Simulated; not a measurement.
# Cu3N, response to strain

Consider Cu$_{3}$N (space group Pm-3m, No. 221; a = 3.765 Å).

Strains are applied to the cell and any free atomic positions relax.

The values are results of plane-wave PAW DFT at the PBEsol level (unnamed code 420 eV), without spin-orbit coupling, not measurements.

Candidates:
(a) isotropic strain −3.00 %
(b) isotropic strain −1.80 %
(c) isotropic strain −0.60 %
(d) isotropic strain −2.40 %

Notes on the quantities. energy relative to the base: free energy F.

Q: Order them by energy relative to the base, lowest first.

A: (c) isotropic strain −0.60 % (+1.9 meV/atom), (b) isotropic strain −1.80 % (+17 meV/atom), (d) isotropic strain −2.40 % (+32 meV/atom), (a) isotropic strain −3.00 % (+51 meV/atom)

Stability against distortions was not tested. The final runs are not spin-polarised.
